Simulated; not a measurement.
```yaml
crystal:
  lattice:
    - [4.07765, 0.00000, 0.00000]
    - [0.00000, 5.75065, 0.00000]
    - [0.00000, 0.00000, 28.45124]
  atoms:
    - { symbol: Ge, position: [0.00000, 0.99733, 0.00208] }
    - { symbol: Ge, position: [0.50000, 0.24655, 0.99905] }
    - { symbol: Ge, position: [0.50000, 0.48315, 0.07216] }
    - { symbol: Ge, position: [0.00000, 0.73327, 0.07189] }
    - { symbol: Ge, position: [0.00000, 0.98602, 0.14343] }
    - { symbol: Ge, position: [0.50000, 0.23585, 0.14383] }
    - { symbol: Ge, position: [0.50000, 0.48584, 0.21524] }
    - { symbol: Ge, position: [0.00000, 0.73574, 0.21524] }
    - { symbol: Ge, position: [0.00000, 0.98602, 0.28705] }
    - { symbol: Ge, position: [0.50000, 0.23585, 0.28665] }
    - { symbol: Ge, position: [0.50000, 0.48315, 0.35832] }
    - { symbol: Ge, position: [0.00000, 0.73327, 0.35858] }
    - { symbol: Ge, position: [0.00000, 0.99733, 0.42839] }
    - { symbol: Ge, position: [0.50000, 0.24655, 0.43142] }
    - { symbol: Al, position: [0.50000, 0.50754, 0.50163] }
    - { symbol: As, position: [0.00000, 0.75837, 0.50227] }
    - { symbol: Al, position: [0.00000, 0.01502, 0.57301] }
    - { symbol: As, position: [0.50000, 0.26299, 0.57361] }
    - { symbol: Al, position: [0.50000, 0.51332, 0.64442] }
    - { symbol: As, position: [0.00000, 0.76219, 0.64402] }
    - { symbol: Al, position: [0.00000, 0.01321, 0.71524] }
    - { symbol: As, position: [0.50000, 0.26199, 0.71524] }
    - { symbol: Al, position: [0.50000, 0.51332, 0.78606] }
    - { symbol: As, position: [0.00000, 0.76219, 0.78646] }
    - { symbol: Al, position: [0.00000, 0.01502, 0.85747] }
    - { symbol: As, position: [0.50000, 0.26299, 0.85687] }
    - { symbol: Al, position: [0.50000, 0.50754, 0.92885] }
    - { symbol: As, position: [0.00000, 0.75837, 0.92821] }
```

Methods: PBE (plane waves to 420 eV, PAW); HSE06 (plane waves to 420 eV, PAW); HSE06 with spin-orbit coupling (plane waves to 420 eV, PAW). Geometries and values that name no level are of the first. Values not marked SOC have no spin–orbit coupling; PBE gaps are too small against experiment. Its k-point mesh 8×6×1, Fermi–Dirac width 0.01 eV. HSE06 ran on meshes of its own (4×3×1, 5×4×5, 4×3×4); its edges and gaps are taken over the mesh and over extra points off it, mostly where PBE has its edges.

Problem. This cell holds two materials in layers. Name them, and give its gap and band alignment.

Solution. A (110) superlattice of 7 layers of Ge and 7 of AlAs (Ge in the diamond structure, AlAs in zinc blende), in-plane lattice that of Ge; the cell holds Ge14Al7As7; the substrate's cell, relaxed on its own mesh, departs from cubic by 0.3 %. Offsets are the edge of AlAs less that of Ge.
- strain of bulk AlAs held on this lattice, in plane and along the normal: +0.66 and +0.39 %, then -0.26 %
- PBE gap of the superlattice over the mesh and listed points off it: 0.19 eV
- HSE06 gap of the superlattice over the mesh and listed points off it: 0.85 eV
- HSE06+SOC gap of the superlattice over the mesh and listed points off it: 0.81 eV
- valence offset with the HSE06 line-up: -1.16 eV
- conduction offset with the HSE06 line-up: +0.68 eV
- valence offset (HSE06+SOC): -1.16 eV
- conduction offset (HSE06+SOC): +0.66 eV
- alignment (HSE06+SOC): type I (straddling)
